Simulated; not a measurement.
The reference is TaC in the rock salt structure (space group Fm-3m, No. 225; a = 4.4628 Å; relaxed with 0.1 eV smearing). Axes: x, y, z lie along the cube axes.

Computed with plane-wave PAW DFT at the r2SCAN level (unnamed code 500 eV), without spin-orbit coupling, earlier PAW set.

It is then changed as follows: uniaxial stress, 5 GPa tension along z; all other stress components relax to zero.

### Question
Predict the new strain response.

### Answer
The strain response (xx, yy, zz) is (−0.11, −0.11, +0.73) %.

Beyond what the load breaks, stability against distortions was not tested. All final runs are without spin polarisation. An odd electron count without spin: TaC.
